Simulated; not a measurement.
Phonon-limited resistivity of V$_{2}$GeC (P6_3/mmc) against temperature in μΩ·cm, PBEsol, DFPT electron-phonon coupling, linearised Boltzmann equation, harmonic crystal at a fixed cell. x, y and z are the axes of this cell:
```yaml
crystal:
  lattice:
    - [2.96989, 0.00000, 0.00000]
    - [-1.48494, 2.57200, 0.00000]
    - [0.00000, 0.00000, 12.07440]
  atoms:
    - { symbol: V, position: [0.66667, 0.33333, 0.58818] }
    - { symbol: V, position: [0.33333, 0.66667, 0.41182] }
    - { symbol: V, position: [0.33333, 0.66667, 0.08818] }
    - { symbol: V, position: [0.66667, 0.33333, 0.91182] }
    - { symbol: Ge, position: [0.66667, 0.33333, 0.25000] }
    - { symbol: Ge, position: [0.33333, 0.66667, 0.75000] }
    - { symbol: C, position: [0.00000, 0.00000, 0.50000] }
    - { symbol: C, position: [0.00000, 0.00000, 0.00000] }
```

```
T        ρ (x, y)       ρ (z)
-----  ----------  ----------
50 K         0.38        0.55
77 K         1.49  (withheld)
100 K  (withheld)         4.2
150 K         7.1        10.0
200 K        11.6        16.4
250 K        16.2          23
273 K        18.3          26
300 K          21          30
350 K          25          36
400 K          30          43
500 K          38          55
600 K          46          67
800 K          62          91
```

**Question.** Complete the blanks.

**Answer.** 
- 77 K, ρ (z): 2.1
- 100 K, ρ (x, y): 3.0

A metal at this level (no band gap). Only scattering by harmonic phonons is included (no impurities, grain boundaries, electron-electron scattering or thermal expansion). Spin-orbit coupling is left out. Halving the electron mesh (32x32x8) moves the resistivity by up to 3 %. Smearing 0.20 eV; phonons on a 5x5x2 q mesh, which this run doesn't test and which matters most at low temperature.

Computed structure with no diffraction record at hand here (it may be known, metastable or hypothetical): V2GeC (P6_3/mmc). Treated as nonmagnetic (a ferromagnetic start lost its moment, other orders weren't tried): V2GeC (P6_3/mmc).
